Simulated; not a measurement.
NbN (P-6m2, No. 187), treated with PBE-D3(BJ) (plane waves, PAW).

Numerical settings: plane-wave cutoff 520 eV, 24×24×20 k mesh (along the axes of the cell as run), Fermi–Dirac smearing 0.05 eV, no spin polarisation, scalar-relativistic PAW data made under PBE.

Computed at the level's own relaxed cell.

Question: Estimate the lattice parameter a and lattice parameter c that the calculation returns.

Answer: 
- lattice parameter a: 2.936 Å
- lattice parameter c: 2.864 Å

The computed numbers hold no vibrational or temperature effects.

The program is a code for electronic structure.
